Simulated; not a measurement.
A structure of CaF2-ML on WTe2 (WTe2 trigonal-prismatic (1H), a metastable form; with Te of the lower layer towards F of the upper; CaF2-ML a predicted or substrate-bound sheet, here free; layers strained to one cell) off equilibrium:

```xyz
6
Lattice="3.5102 0.0000 0.0000 -1.7551 3.0399 0.0000 0.0000 0.0000 26.6200" Properties=species:S:1:pos:R:3 pbc="T T T"
Te     1.7551     1.0133     9.0000
W      0.0000     2.0266    10.8100
Te     1.7551     1.0133    12.6200
F      0.0000     2.0266    15.7200
Ca     1.7551     1.0133    16.6700
F      0.0000     0.0000    17.6200
```

Level of theory: PBE (plane waves to 420 eV, PAW). Spin–orbit coupling is left out. Its k-point mesh 9×9×1, Fermi–Dirac width 0.01 eV. A dipole correction is on.

Problem. What forces act on the atoms (eV/Å, in the order given)?

Solution. 
```csv
atom,Fx,Fy,Fz
Te1,0.000,0.000,-0.339
W2,0.000,0.000,0.014
Te3,0.000,0.000,0.247
F4,0.000,0.000,-0.296
Ca5,0.000,0.000,0.007
F6,0.000,0.000,0.368
```
